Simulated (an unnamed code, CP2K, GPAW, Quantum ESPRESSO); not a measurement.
## Al2ZnTe4 (I-4, 7 atoms in the cell) computed with different codes at matched settings

Self-consistent single point.

```xyz
7
Lattice="-3.0604 3.0604 6.0396 3.0604 -3.0604 6.0396 3.0604 3.0604 -6.0396" Properties=species:S:1:pos:R:3 pbc="T T T"
Al     3.0604     0.0000     3.0198
Al     0.0000     0.0000     6.0396
Zn     0.0000     0.0000     0.0000
Te    -1.4458     1.5866     4.4463
Te     1.5866     1.4458     7.6328
Te     4.5062     1.4738    -1.5932
Te     1.4738     1.6145     1.5932
```

Shared settings, as the unnamed code writes them: kpoints.mp_grid.grid = 3 3 3; scf.occupations.method = fixed. Potentials and cutoffs stand in the table.

```
code                                                                                             model  pressure (GPa)  largest force (eV/Å)  gap on the mesh (eV)       cutoff
----------------  ------------------------------------------------------------------------------------  --------------  --------------------  --------------------  -----------
CP2K              LDA (Pade form), GPW, DZVP-MOLOPT-SR-GTH basis, GTH-PADE potentials (GTH_POTENTIALS)           -3.45                 0.160                 1.508  grid 600 Ry
Quantum ESPRESSO                                   LDA (PZ), GBRV 1.5 ultrasoft (LDA) pseudopotentials           -3.66                 0.157                 1.396        50 Ry
GPAW                                     LDA (Perdew-Wang 92), GPAW PAW datasets LDA (gpaw-data 1.0.1)           -3.79                 0.212                 1.411       850 eV
unnamed                                                            LDA (PW92), PAW files made with PBE           -3.70                 0.196                 1.418      default
```

Gaps are read on the mesh.

On the unnamed code's run: spin-orbit coupling is off.

The spread over the programs that give each value: pressure within 0.34 GPa; largest force within 0.055 eV/Å; gap on the mesh within 0.112 eV.

CP2K uses small atom-centred bases, whose incompleteness enters pressures, forces and empty levels differently from a plane-wave cutoff. The unnamed code's pressure is given at a fixed set of plane waves, as the other plane-wave codes print theirs; with its correction for the finite basis it is -3.67 GPa. The same LDA comes in different parametrisations, which differ slightly.

The starting cell comes from a database of computed structures (which also holds hypothetical and non-ambient phases and stackings), without a prior relaxation at this level. Its lattice was rescaled by a random factor within 2.5 % of one.

Left out of this page: ABINIT (with a known weakness of the program).

Keys are those of the unnamed code.
